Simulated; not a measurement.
Here is the system:

```yaml
crystal:
  lattice:
    - [-0.04217, 2.25104, 2.25104]
    - [2.25104, -0.04217, 2.25104]
    - [2.25104, 2.25104, -0.04217]
  atoms:
    - { symbol: Ga, position: [0.99869, 0.99869, 0.99869] }
    - { symbol: N, position: [0.25131, 0.25131, 0.25131] }
```

All values below come from r2SCAN with spin-orbit coupling, rigid bands (plane waves, PAW). Condition of this run: biaxial stress in (111) of -8 GPa (compression positive) (the target of the relaxation). Cell: cell and atoms relaxed with PBEsol, then loaded as said.

What conductivity effective mass do dilute electrons have at 300 K?

0.168 mₑ.

What conductivity effective mass do dilute holes have at 300 K?

0.66 mₑ.

And the band gap?

1.84 eV at this level; semilocal functionals usually fall short of the measured gap.

Rigid bands, one relaxation time for all states, no polarons. Both masses come from the conductivity averaged over directions; under this stress the holes' mass is strongly anisotropic. Geometry: cell and atoms relaxed with PBEsol.

This is zinc-blende GaN, whose cubic symmetry the stress lowers to R3m. The form stable at room temperature and pressure is wurtzite (space group No. 186).
